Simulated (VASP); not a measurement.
# SiC: stress against strain

SiC (zinc blende, F-43m, 10.159 Å³/atom and stress up to 0.16 GPa in the relaxed cell, cube axes along x, y and z) under an equal strain ε along x and y, with z held. LDA in VASP (plane waves, PAW), 600 eV, 12×12×12 Γ-centred mesh, Gaussian smearing 0.05 eV; ions are relaxed, or left where forces stay under 0.02 eV/Å, within the symmetry of each cell. Stress is positive for a compressed cell.

Here s stands for strain and y for stress xx.

| strain (%) | stress xx (GPa) |
|---|---|
| -3.00 | ? |
| -1.50 | 8.50 |
| -1.00 | 5.50 |
| -0.50 | 2.61 |
| 0.00 | -0.16 |
| 0.50 | -2.83 |
| 1.00 | -5.39 |
| 1.50 | -7.85 |

Fit y of the 7 rows that show it with a straight line. Means: s 0, y 0.054. About the means, the sum of products is -38.135 and the sum of squares of s is 7.0000; the slope is their ratio. Least squares gives y = 0.054 - 5.4479·s. Residuals (row less fit): 0.274, -0.002, -0.168, -0.214, -0.160, 0.004, 0.268; standard error 0.222 (degrees of freedom: 5). The slope gives the elastic constants C11 + C12 = 545 ± 8 GPa (± standard error of the fit, which holds the terms cut off).

Task: What does the fit predict for y at s = -3.00, and how far is the calculated value from it?

Result: y = 0.054 - 5.4479 × (-3.0) = 16.398 GPa. The calculation gives 18.24 GPa, 1.842 GPa above the prediction (7.1 % of the range of y in the table). The row lies outside the fitted rows, so this is an extrapolation. From the scatter of the fitted rows alone, a prediction at this place has a standard error of 0.346 GPa, so the miss is 5.3 times that.

A polynomial of degree 2 through the 12 other runs of the series gives 18.15 there, so most of the miss is curvature that the fit leaves out. Rows are the converged runs of the series near zero and its far end, less any whose ions stayed unrelaxed beside relaxed ones; series whose fitted rows scatter by over a few per cent of the range, as at a crossing or softening among them, aren't shown in this form. Most that stay on the fit to the last digits aren't either.
